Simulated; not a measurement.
Take MoSe2 in the 2H-MoS2 type structure (space group P6_3/mmc, No. 194; layered, stacked along the Cartesian z axis) as the base.

```xyz
6
Lattice="3.2770 0.0000 0.0000 -1.6385 2.8380 0.0000 0.0000 0.0000 12.7310" Properties=species:S:1:pos:R:3 pbc="T T T"
Mo     0.0000     1.8920     3.1828
Mo     1.6385     0.9460     9.5483
Se     0.0000     1.8920     7.8744
Se     1.6385     0.9460     1.5088
Se     1.6385     0.9460     4.8567
Se     0.0000     1.8920    11.2222
```

Cartesian axes are those of the cell as printed.

All numbers come from PBE-D3(BJ), spin-orbit coupling left out, earlier PAW set.

Strains are applied to the cell and any free atomic positions relax; under biaxial strain the out-of-plane vector relaxes too.

One change was made to it. Results:

```tsv
quantity	base	after
pressure (mean of the normal stresses, compression positive)	-0.1 kbar	84.0 kbar
volume per atom	19.73 Å³	18.27 Å³
```

### Question
What was done to the base?
A. isotropic strain −4.67 %
B. strain tensor (xx, yy, zz, yz, xz, xy) = (+0.67, +2.10, +0.09, −0.34, −1.64, +1.84) %
C. biaxial strain −4.75 %, plane normal [001], relaxed out of plane

### Answer
C, biaxial strain −4.75 %, plane normal [001], relaxed out of plane. For comparison, the pressure in the other runs: isotropic strain −4.67 % gives 130.8 kbar; strain tensor (xx, yy, zz, yz, xz, xy) = (+0.67, +2.10, +0.09, −0.34, −1.64, +1.84) % gives -19.2 kbar.

Whether these cells are dynamically stable was not tested.
